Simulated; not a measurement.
Start of a relaxation of Ir (face-centred cubic start, 20-atom cell):

```
CELL_PARAMETERS angstrom
     -3.85393     1.92697    -5.78090
      3.85393     5.78090     1.92697
      3.85393     1.92697    -5.78090
ATOMIC_POSITIONS crystal
  Ir 0.80000 0.20000 0.60000
  Ir 0.75000 0.50000 0.75000
  Ir 0.70000 0.80000 0.90000
  Ir 0.50000 0.00000 0.50000
  Ir 0.45000 0.30000 0.65000
  Ir 0.40000 0.60000 0.80000
  Ir 0.35000 0.90000 0.95000
  Ir 0.15000 0.10000 0.55000
  Ir 0.10000 0.40000 0.70000
  Ir 0.05000 0.70000 0.85000
  Ir 0.95000 0.30000 0.15000
  Ir 0.90000 0.60000 0.30000
  Ir 0.85000 0.90000 0.45000
  Ir 0.65000 0.10000 0.05000
  Ir 0.60000 0.40000 0.20000
  Ir 0.55000 0.70000 0.35000
  Ir 0.30000 0.20000 0.10000
  Ir 0.25000 0.50000 0.25000
  Ir 0.20000 0.80000 0.40000
  Ir 0.00000 0.00000 0.00000
```

The numbers are results of PBE (plane waves to 420 eV, PAW), not measurements. Spin–orbit coupling is left out. Its k-point mesh 6×6×6, Fermi–Dirac width 0.05 eV.

Held fixed: nothing of the cell; free forces relaxed under 0.03 eV/Å.

Q: What does it relax into, and how much energy is released?

A: The energy falls by 0.055 eV, and the end is still face-centred cubic (Fm-3m) within a small tolerance. The very slight tetragonal strain in the final cell is a numerical artefact of this 20-atom cell, not a distortion of Ir.

```
CELL_PARAMETERS angstrom
     -3.86891     1.93594    -5.80781
      3.86891     5.80781     1.93594
      3.86891     1.93594    -5.80781
ATOMIC_POSITIONS crystal
  Ir 0.80000 0.20000 0.60000
  Ir 0.75000 0.50000 0.75000
  Ir 0.70000 0.80000 0.90000
  Ir 0.50000 0.00000 0.50000
  Ir 0.45000 0.30000 0.65000
  Ir 0.40000 0.60000 0.80000
  Ir 0.35000 0.90000 0.95000
  Ir 0.15000 0.10000 0.55000
  Ir 0.10000 0.40000 0.70000
  Ir 0.05000 0.70000 0.85000
  Ir 0.95000 0.30000 0.15000
  Ir 0.90000 0.60000 0.30000
  Ir 0.85000 0.90000 0.45000
  Ir 0.65000 0.10000 0.05000
  Ir 0.60000 0.40000 0.20000
  Ir 0.55000 0.70000 0.35000
  Ir 0.30000 0.20000 0.10000
  Ir 0.25000 0.50000 0.25000
  Ir 0.20000 0.80000 0.40000
  Ir 0.00000 0.00000 0.00000
```
